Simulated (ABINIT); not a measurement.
ABINIT run on SrO (I4mm, 2 atoms in the cell): relaxation of the atoms.

Method: PBEsol, norm-conserving pseudopotentials (PseudoDojo nc-sr-04 PBEsol standard) (plane waves; ABINIT).

Input:

```
# SrO, PseudoDojo nc-sr-04 PBEsol standard
pp_dirpath "./"
pseudos "Sr.upf, O.upf"
acell 6.8605139473 6.8605139473 6.8605139473
rprim
        -0.0000000000    0.7071067812    0.7071067812
         0.7071067812   -0.0000000000    0.7071067812
         0.7071067812    0.7071067812   -0.0000000000
natom 2
ntypat 2
znucl 38 8
typat 1 2
xred
         0.0292160000    0.0292160000    0.9707840000
         0.5000000000    0.5000000000    0.5000000000
ecut 1143 eV
occopt 3
tsmear 0.05 eV
nband 13
kptopt 1
ngkpt 6 6 6
nshiftk 1
shiftk 0 0 0
nstep 100
tolvrs 1.0e-10
ionmov 22
ntime 40
tolmxf 0.00389
prtwf 0
prtden 0
enunit 2
```

Output, abridged:

```
--- !BeginCycle
solver: {iscf: 7, nstep: 100, nline: 4, wfoptalg: 0, }
tolerances: {tolvrs: 1.00E-10, }
...

     iter   Etot(hartree)      deltaE(h)  residm     vres2
 ETOT  1  -50.617945994351    -5.062E+01 1.653E-01 1.326E+03
 ETOT  2  -50.289675993805     3.283E-01 3.736E-02 3.277E+03
 ETOT  3  -50.795566781870    -5.059E-01 3.447E-02 8.473E+01
 ETOT  4  -50.808723796855    -1.316E-02 3.474E-03 2.063E+00
 ETOT  5  -50.808581477261     1.423E-04 1.555E-03 1.982E+00
   [... 3 lines left out ...]
 ETOT  9  -50.808900730540    -2.511E-08 7.909E-04 1.694E-06
 ETOT 10  -50.808900730817    -2.765E-10 4.469E-04 7.628E-08
 ETOT 11  -50.808900730829    -1.286E-11 8.432E-04 4.547E-10
 ETOT 12  -50.808900730830    -7.532E-13 3.972E-04 1.380E-12
 At SCF step   12       vres2   =  1.38E-12 < tolvrs=  1.00E-10 =>converged.

 Cartesian components of stress tensor (hartree/bohr^3)
  sigma(1 1)=  3.63307525E-05  sigma(3 2)=  0.00000000E+00
  sigma(2 2)=  3.63307525E-05  sigma(3 1)=  0.00000000E+00
  sigma(3 3)= -4.84149384E-05  sigma(2 1)=  0.00000000E+00

---OUTPUT-----------------------------------------------------------------------

 Cartesian coordinates (xcart) [bohr]
  4.85111593465301E+00  4.85111593465301E+00  2.83460406293645E-01
  4.85111593465301E+00  4.85111593465301E+00  4.85111593465301E+00
 Reduced coordinates (xred)
  2.92160000000000E-02  2.92160000000000E-02  9.70784000000000E-01
  5.00000000000000E-01  5.00000000000000E-01  5.00000000000000E-01
 Cartesian forces (fcart) [Ha/bohr]; max,rms= 6.87301E-03 3.96814E-03 (free atoms)
   [... lines left out ...]
 At Broyd/MD step   4, gradients are converged :
 Fermi (or HOMO) energy (hartree) =   0.27200   Average Vxc (hartree)=  -0.38732
 Fermi (or HOMO) energy (eV) =   7.40146   Average Vxc (eV)= -10.53957
total_energy        : -5.08095606803312E+01
   [... lines left out ...]
...

     1       -0.006903459861     -0.006903459861      0.006903459861
     2        0.006903459861      0.006903459861     -0.006903459861

-Cartesian components of stress tensor (GPa)         [Pressure= -6.7643E-01 GPa]
- sigma(1 1)=  9.06486251E-01  sigma(3 2)=  0.00000000E+00
- sigma(2 2)=  9.06486251E-01  sigma(3 1)=  0.00000000E+00
- sigma(3 3)=  2.16303428E-01  sigma(2 1)=  0.00000000E+00

 Calculation completed.
```

The run met its force threshold, but that threshold (tolmxf 0.00389 Ha/bohr) is very loose: the atoms are not fully relaxed.

Summary of the result:
```
Item                                                    Value
------------------------------------------------  -----------
Free energy E − TS                                -1382.60 eV
Top of the valence band (on the code's own zero)      5.67 eV
Gap on the k-point mesh                               3.22 eV
Pressure                                            -0.68 GPa
Largest force (vector length)                      0.163 eV/Å
Relaxation steps                                            4
```

The starting cell has typed, rounded lattice constants, without a prior relaxation at this level. Its lattice was rescaled by up to half a per cent. For this run, on top of that: one atom moved by 0.15 angstrom. The I4mm symmetry comes from this displacement of the rock-salt structure. The relaxation stopped with the atoms still off their rock-salt sites and a force of 0.163 eV/Å left, so its end is not a minimum. The cell was held fixed.

Cost on one core of a shared machine: roughly 4 min.
